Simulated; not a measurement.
**ZnS, response to strain**

Base system: ZnS in the zinc blende structure (space group F-43m, No. 216; a = 5.3566 Å).

Strains are applied to the cell and any free atomic positions relax.

All numbers come from PBEsol, no SOC.

| variant | volume per atom | electron mass | band gap | pressure |
|---|---|---|---|---|
| base | 19.21 Å³ | 0.17 mₑ (at Γ) | 2.09 eV | -0.01 GPa |
| isotropic strain −3.00 % | 17.53 Å³ | 0.18 mₑ (at Γ) | 2.49 eV | 8.83 GPa |
| isotropic strain −2.50 % | 17.81 Å³ | 0.18 mₑ (at Γ) | 2.42 eV | 7.09 GPa |
| isotropic strain −1.00 % | 18.64 Å³ | 0.17 mₑ (at Γ) | 2.22 eV | 2.54 GPa |
| isotropic strain −0.50 % | 18.93 Å³ | 0.17 mₑ (at Γ) | 2.15 eV | 1.22 GPa |
| isotropic strain +0.50 % | 19.50 Å³ | 0.16 mₑ (at Γ) | 2.02 eV | -1.15 GPa |
| isotropic strain +1.00 % | 19.79 Å³ | 0.16 mₑ (at Γ) | 1.96 eV | -2.21 GPa |
| isotropic strain +2.00 % | 20.39 Å³ | 0.15 mₑ (at Γ) | 1.83 eV | -4.11 GPa |
| isotropic strain +2.50 % | 20.69 Å³ | 0.15 mₑ (at Γ) | 1.77 eV | -4.96 GPa |
| isotropic strain +3.00 % | 20.99 Å³ | 0.15 mₑ (at Γ) | 1.71 eV | -5.75 GPa |

Effective masses come from finite differences of ±0.01 Å⁻¹. No phonon test of stability was made.
